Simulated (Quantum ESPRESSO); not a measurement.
Worked example: self-consistent single point of Sc (P-1, 2 atoms in the cell) in Quantum ESPRESSO.

Method: PBE, PseudoDojo standard norm-conserving (PBE) pseudopotentials (plane waves; Quantum ESPRESSO).

The change in words: atoms moved at random. Reference geometry:
```
CELL_PARAMETERS angstrom
      3.31000     0.00000     0.00000
     -1.65500     2.86654     0.00000
      0.00000     0.00000     5.27000
ATOMIC_POSITIONS crystal
  Sc 0.33333 0.66667 0.25000
  Sc 0.66667 0.33333 0.75000
```

Reference input (self-consistent single point, DFT, PBE, plane waves, PseudoDojo standard norm-conserving (PBE) pseudopotentials): ecutwfc = 80 Ry; occupations = smearing; smearing = fd; degauss = 0.0073499 Ry; potentials = {Sc: Sc.upf}; K_POINTS = automatic 11 11 6 0 0 0; conv_thr = 1e-10 Ry; mixing_beta = 0.3. This run's input differs from it in these lines:

```diff
@@ -9,5 +9,3 @@
 &SYSTEM
-   ibrav = 4,
-   celldm(1) = 6.254993476,
-   celldm(3) = 1.59214501414,
+   ibrav = 0,
    nat = 2,
@@ -25,5 +23,9 @@
 Sc    44.9559  Sc.upf
+CELL_PARAMETERS {angstrom}
+   1.655000000    -2.866544000     0.000000000
+   1.655000000     2.866544000     0.000000000
+   0.000000000     0.000000000     5.270000000
 ATOMIC_POSITIONS {crystal}
-Sc    0.333333333    0.666666667    0.250000000
-Sc    0.666666667    0.333333333    0.750000000
+Sc    0.341727000    0.678554000    0.250198000
+Sc    0.658273000    0.321446000    0.749802000
 K_POINTS {automatic}
```

Log, with long lists cut:

```
     Self-consistent Calculation

     iteration #  1     ecut=    80.00 Ry     beta= 0.30

     Threshold (ethr) on eigenvalues was too large:
     Diagonalizing with lowered threshold

     total energy              =    -193.58189603 Ry
     estimated scf accuracy    <       0.02415568 Ry

     iteration #  2     ecut=    80.00 Ry     beta= 0.30

     total energy              =    -193.58122412 Ry
     estimated scf accuracy    <       0.00569466 Ry

     iteration #  3     ecut=    80.00 Ry     beta= 0.30

     total energy              =    -193.58254348 Ry
     estimated scf accuracy    <       0.00056397 Ry

   [... 7 blocks of this kind left out ...]

     iteration # 11     ecut=    80.00 Ry     beta= 0.30

     total energy              =    -193.58263625 Ry
     estimated scf accuracy    <          3.5E-09 Ry

     iteration # 12     ecut=    80.00 Ry     beta= 0.30
     End of self-consistent calculation

     Number of k-points >= 100: set verbosity='high' to print the bands.

     the Fermi energy is     9.0903 ev

!    total energy              =    -193.58263625 Ry
     estimated scf accuracy    <          9.5E-11 Ry
     smearing contrib. (-TS)   =      -0.00952102 Ry
     internal energy E=F+TS    =    -193.57311523 Ry

     convergence has been achieved in  12 iterations

     Forces acting on atoms (cartesian axes, Ry/au):

     atom    1 type  1   force =    -0.00366089   -0.00116264   -0.00028647
     atom    2 type  1   force =     0.00366089    0.00116264    0.00028647

     Total force =     0.005447     Total SCF correction =     0.000003

          total   stress  (Ry/bohr**3)                   (kbar)     P=       -5.44
  -0.00000273   0.00002434   0.00000018           -0.40        3.58        0.03
   0.00002434  -0.00001625   0.00000006            3.58       -2.39        0.01
   0.00000018   0.00000006  -0.00009191            0.03        0.01      -13.52

   JOB DONE.
```

The run converged in 12 iterations. Against the reference run the free energy goes up by 1.7 meV/atom, the pressure hardly changes (-0.55 to -0.54 GPa) and the largest force goes from 0.000 to 0.099 eV/Å. The full log also holds: “c_bands:  1 eigenvalues not converged”.

The starting cell has typed, rounded lattice constants, without a prior relaxation at this level. For this run, on top of that: atoms moved at random.

Cost on one core of a shared machine: roughly 6 min.
